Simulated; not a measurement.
Consider CdTe in the zinc blende structure (space group F-43m, No. 216; a = 6.6180 Å). Axes: x, y, z lie along the cube axes.

All numbers come from PBE, spin-orbit coupling left out.

Before the change:

Valley order: Γ 0.59 eV; L along ⟨111⟩ 1.76 eV
Pressure: 0.00 GPa

The change: compressive biaxial strain of 1.67 % in the plane normal to [111], as in epitaxy on a mismatched substrate; the out-of-plane cell vector and the atoms relax.

Q: How does this affect the valley order and pressure?

A: The valley order (the lowest conduction-band minima on the path, energy above the VBM, named in the base's zone) changes from Γ 0.59 eV; L along ⟨111⟩ 1.76 eV to Γ 0.59 eV; L along [1-11] 1.66 eV; L along [111] 1.93 eV; the pressure (mean of the normal stresses, compression positive) goes from zero to 0.76 GPa.

Spin-orbit coupling, missing from the scalar runs, can matter with Te. The levels and masses belong to the bands next to the band gap. Whether these cells are dynamically stable was not tested.
